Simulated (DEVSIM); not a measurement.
Structure: TiN/SiON/p-GaAs capacitor, at 250 K.

| layer (left to right) | material | thickness (nm) | Na (cm⁻³) |
|---|---|---|---|
| 1 | SiON | 4.50 | - |
| 2 | GaAs | 5300 | 1.5e16 |

Metal gate on the left, work function 4.7 eV. Fixed charge at the semiconductor interface 3.1e11 cm⁻² (in units of +e); no interface traps.

Constants are typed, rounded textbook-type inputs, not results; the design itself was drawn at random and stands for no fabricated device. Values at 300 K; Nc and Nv go as T^1.5, mobilities as T to minus their exponent, the gap by Varshni's rule with the affinity fixed.

| parameter | SiON | GaAs |
|---|---|---|
| gap (eV) | 7 | 1.424 |
| affinity (eV) | 1.4 | 4.07 |
| permittivity | 5.5 | 12.9 |
| Nc (cm⁻³) | - | 4.7e17 |
| Nv (cm⁻³) | - | 9e18 |
| Varshni α (eV/K) | - | 0.000541 |
| Varshni β (K) | - | 204 |

Model (solved in DEVSIM): 1D Poisson equation in equilibrium, Boltzmann statistics, complete ionisation; no quantum confinement or tunnelling. Metal contacts follow the ideal Schottky-Mott rule: no Fermi-level pinning, no interface dipoles.

The substrate doping was swept, all else fixed.

```tsv
substrate doping (cm^-3)	minimum of the low-frequency capacitance (μF/cm²)	flat-band voltage (V)	threshold voltage (band bending 2φF) (V)
7.5e14	0.00848	-0.67	0.47
1.5e15	0.0116	-0.68	0.49
3e15	0.0161	-0.70	0.51
7.5e15	0.0251	-0.72	0.55
1.5e16	0.0342	-0.73	0.59
3e16	0.0474	-0.74	0.64
```

From the first row to the last the minimum of the low-frequency capacitance goes from 0.00848 to 0.0474. From the first row to the last the flat-band voltage goes from -0.67 to -0.74.
